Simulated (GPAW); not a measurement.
GPAW run on ZnGeP2 (I-42d, 8 atoms in the cell): self-consistent single point.

Method of the run: PBEsol, GPAW PAW datasets PBEsol (made by gpaw-setup) (plane waves; GPAW).

```yaml
crystal:
  lattice:
    - [-2.70274, 2.70274, 5.32829]
    - [2.70274, -2.70274, 5.32829]
    - [2.70274, 2.70274, -5.32829]
  atoms:
    - { symbol: Zn, position: [0.75000, 0.25000, 0.50000] }
    - { symbol: Zn, position: [0.00000, 0.00000, 0.00000] }
    - { symbol: Ge, position: [0.25000, 0.75000, 0.50000] }
    - { symbol: Ge, position: [0.50000, 0.50000, 0.00000] }
    - { symbol: P, position: [0.12956, 0.62500, 0.00456] }
    - { symbol: P, position: [0.37500, 0.37956, 0.50456] }
    - { symbol: P, position: [0.62044, 0.12500, 0.99544] }
    - { symbol: P, position: [0.87500, 0.87044, 0.49544] }
```

Reference input (self-consistent single point, DFT PBE, plane waves, GPAW PAW datasets PBE (gpaw-data 1.0.1)): mode = pw; ecut = 850 eV; xc = PBE; kpts = 5 5 5; mesh shift (steps) = 0 0 0; occupations.name = fermi-dirac; occupations.width = 0.02 eV; nbands = -6; convergence.forces = 0.001 eV/Å; convergence.bands = -4; symmetry.symmorphic = false; symmetry.tolerance = 0.0005. This run's input differs from it in these lines:

```diff
@@ -19,3 +19,3 @@
 calc = GPAW(mode={'name': 'pw', 'ecut': 850},
-            xc='PBE',
+            xc='PBEsol',
             kpts=(5, 5, 5),
```

Its files differ too (potentials: GPAW PAW datasets PBEsol (made by gpaw-setup)).

Log, with long lists cut:

```
     iter     time        total  log10-change:
                         energy   eigst   dens  force
iter:   1 --:--:--   -38.205847   +0.72
iter:   2 --:--:--   -38.423574   +0.23  -1.08
iter:   3 --:--:--   -38.128332   -0.96  -1.09
iter:   4 --:--:--   -37.858776   -1.10  -1.18
iter:   5 --:--:--   -37.964073   -1.54  -1.43
iter:   6 --:--:--   -37.842159   -1.44  -1.76
iter:   7 --:--:--   -37.838656   -2.36  -2.15
iter:   8 --:--:--   -37.798554   -2.28  -2.24
iter:   9 --:--:--   -37.798926   -3.25  -2.63
iter:  10 --:--:--   -37.798529c  -3.68  -2.72
iter:  11 --:--:--   -37.799303c  -3.73  -3.14
   [... lines left out ...]
iter:  14 --:--:--   -37.798675c  -3.94  -3.45
iter:  15 --:--:--   -37.798477c  -4.87  -3.60
iter:  16 --:--:--   -37.798533c  -4.67  -3.69
iter:  17 --:--:--   -37.798517c  -4.65  -3.73
iter:  18 --:--:--   -37.798493c  -6.22  -3.97
iter:  19 --:--:--   -37.798486c  -5.06  -4.09c
iter:  20 --:--:--   -37.798476c  -5.94  -4.41c
iter:  21 --:--:--   -37.798476c  -7.04  -4.53c
iter:  22 --:--:--   -37.798481c  -6.13  -4.68c
iter:  23 --:--:--   -37.798476c  -6.27  -4.53c
iter:  24 --:--:--   -37.798476c  -7.36  -4.99c
iter:  25 --:--:--   -37.798476c  -7.89c -5.02c
iter:  26 --:--:--   -37.798476c  -8.60c -5.19c -3.90c
Converged after 26 iterations.

Dipole moment: (0.178939, -0.178939, 0.000000) |e|*Ang

Energy contributions relative to reference atoms: (reference = -248904.578068)

Kinetic:        +55.569717
Potential:      -47.897057
External:        +0.000000
XC:             -45.325399
Entropy (-ST):   -0.000000
Local:           -0.145736
SIC:             +0.000000
--------------------------
Free energy:    -37.798476
Extrapolated:   -37.798476

Showing only first 2 kpts
 Kpt  Band  Eigenvalues  Occupancy
  0    24      5.42311    2.00000
  0    25      5.49801    2.00000
  0    26      6.73502    0.00000
  0    27      7.03358    0.00000

  1    24      4.49243    2.00000
  1    25      5.26499    2.00000
  1    26      7.14139    0.00000
  1    27      7.68850    0.00000

Fermi level: 5.95073

Gap: 1.116 eV
Transition (v -> c):
   [... lines left out ...]
Direct gap: 1.237 eV
   [... lines left out ...]
  2 Ge    0.00000    0.00000    0.00000
  3 Ge    0.00000    0.00000    0.00000
  4 P     0.00000   -0.25673   -0.00000
  5 P    -0.25673   -0.00000    0.00000
  6 P     0.00000    0.25673   -0.00000
  7 P     0.25673    0.00000    0.00000

Stress tensor:
    -0.009880     0.000000     0.000000
     0.000000    -0.009880    -0.000000
     0.000000    -0.000000    -0.009412
Stress (GPa, Voigt): [-1.583  -1.583  -1.5079 -0.      0.      0.    ]
```

The run converged in 26 iterations. GPAW prints stress with tension positive. Against the reference run the pressure goes from 4.88 to 1.56 GPa, the largest force goes from 0.210 to 0.257 eV/Å and the gap on the mesh goes from 1.216 to 1.116 eV.

The starting cell comes from a database of computed structures (which also holds hypothetical and non-ambient phases and stackings), without a prior relaxation at this level. Its lattice was rescaled by a random factor within 2.5 % of one.

Cost on one core of a shared machine: roughly 3 min.
